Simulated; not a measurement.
System: antifluorite Rb2S. Method: LDA (plane waves, PAW).

Settings: plane-wave cutoff 500 eV, 10×10×10 k mesh, gaussian smearing 0.02 eV, scalar-relativistic PAW data made under PBE.

Cell (relaxed at this level):

```
CELL_PARAMETERS angstrom
      0.00000     3.76167     3.76167
      3.76167     0.00000     3.76167
      3.76167     3.76167     0.00000
ATOMIC_POSITIONS crystal
  Rb 0.75000 0.75000 0.75000
  Rb 0.25000 0.25000 0.25000
  S  0.00000 0.00000 0.00000
```

Question: Give the computed band gap.

Answer: 
- band gap: 1.90 eV (on the SCF k mesh)

Spin–orbit coupling is not included.

The computed numbers hold no vibrational or temperature effects.
